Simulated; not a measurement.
A (0,20) black phosphorus nanotube has 80 atoms in a period of 4.518 Å, a mean diameter of 22.01 Å, and lies 111 meV/atom over the flat sheet relaxed at the same level.

All values below come from PBE (plane waves to 420 eV, PAW). Mesh 1×1×8. No spin polarisation. It repeats along c; a and b span vacuum. A hypothetical model, rolled from the flat sheet. Only distortions within the start's symmetry and period were free.

Problem. The sheet is anisotropic; here its armchair direction lies along the tube axis and its zigzag direction is curled round. Which bending rigidity for curling along zigzag does this imply in the thin-plate picture?

Solution. A plate bent to radius R stores D/(2R²) an area. The area an atom is π × 22.01 × 4.518/80 = 3.91 Å², so the stored energy is 0.111/3.91 = 0.0284 eV/Å². With R = 11.005 Å, D = 2R² × 0.0284 = 6.9 eV.
